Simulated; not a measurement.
The reference is InP in the zinc blende structure (space group F-43m, No. 216; a = 5.8784 Å). Axes: x, y, z lie along the cube axes.

Level of theory: PBEsol (PAW; 420 eV plane waves; scalar-relativistic without spin-orbit coupling).

For the base:

The valley order is Γ 0.57 eV; L along ⟨111⟩ 1.38 eV; X along ⟨100⟩ 1.65 eV and the electron mass is 0.046 mₑ (at Γ). The valence-band top at Γ is 0.00, 0.00, 0.00 eV. The shortest interatomic distance comes out as 4.810 bohr.

The change: the cell is compressed by 0.50 % along z with no lateral relaxation; the atoms relax in the strained cell.

Question: Predict the new valley order.

Answer: The valley order (the lowest conduction-band minima on the path, energy above the VBM, named in the base's zone) changes from Γ 0.57 eV; L along ⟨111⟩ 1.38 eV; X along ⟨100⟩ 1.65 eV to Γ 0.58 eV; L along [1-11] 1.38 eV; X along [001] 1.61 eV; X along [100] 1.63 eV.

Question: Estimate the effect on the electron mass.

Answer: The electron mass becomes 0.048 mₑ (at Γ) (base: 0.046 mₑ (at Γ)).

Question: What does the calculation give for the valence-band top at Γ after the change?

Answer: The valence-band top at Γ (three highest levels, from the VBM) changes from 0.00, 0.00, 0.00 eV to 0.00, -0.02, -0.02 eV.

Question: What happens to the stress?

Answer: The stress (xx, yy, zz, yz, xz, xy; compression positive) amounts to (0.27, 0.27, 0.47, 0.00, 0.00, 0.00) GPa.

Question: How does this affect the shortest interatomic distance?

Answer: The shortest interatomic distance drops by 0.008 bohr (4.810 bohr → 4.802 bohr).

The levels and masses belong to the bands next to the band gap. Masses are band curvatures over ±0.01 Å⁻¹ around the edge. No phonon test of stability was made.
